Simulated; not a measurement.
Bond-angle distributions (per cent of the angles at each element, bins of 10°) of a relaxed model of amorphous Hf$_{27}$O$_{54}$ at 8.70 g/cm³. Calculation: PBE, scalar-relativistic without spin-orbit coupling (plane waves to 420 eV, PAW).

It comes from a melt-quench run on a machine-learned potential (CHGNet), relaxed afterwards by DFT. O atoms were pushed apart under 1.9 Å during the dynamics, to hinder bonds among them. The hot cell started wider than the set density and was brought back towards it in steps. It is the lowest in DFT energy of 4 quenches. It is a model cell: composition and starting density were chosen by hand, and all elements were melted together. No dispersion term was used. Its density started from a set value of 8.70 and ended at 8.70 g/cm³. Cooling (nominally 240 K/ps over its main leg) ran many orders faster than in experiment, which tends to leave more defects and strain. One small periodic cell is one sample of the glass; other quenches scatter about these values. The volume was held where the preparation left it and the shape relaxed, at a PBE pressure of -3.6 GPa (tension). Stress components on the final sampling reach 4.7 GPa. Cycles of charging lowered its energy after that relaxation.

Bonds are counted up to Hf-Hf 3.34 Å, Hf-O 2.86 Å, O-O 1.58 Å. Two cations that share two anions don't count as bonded, nor two that share one unless they lie closer than Hf-Hf 3.25 Å.

```
angle (°)  at Hf  at O
---------  -----  ----
50-60          0     0
60-70          5     0
70-80         28     0
80-90         13     1
90-100        14    17
100-110        7    40
110-120        5    13
120-130        6    11
130-140        5    10
140-150        6     6
150-160        7     2
160-170        2     0
170-180        1     0
```

They go with these counts of neighbours within the cut-offs, cation contacts included: Hf mean 6.5, most often 7; O mean 3.2, most often 3.
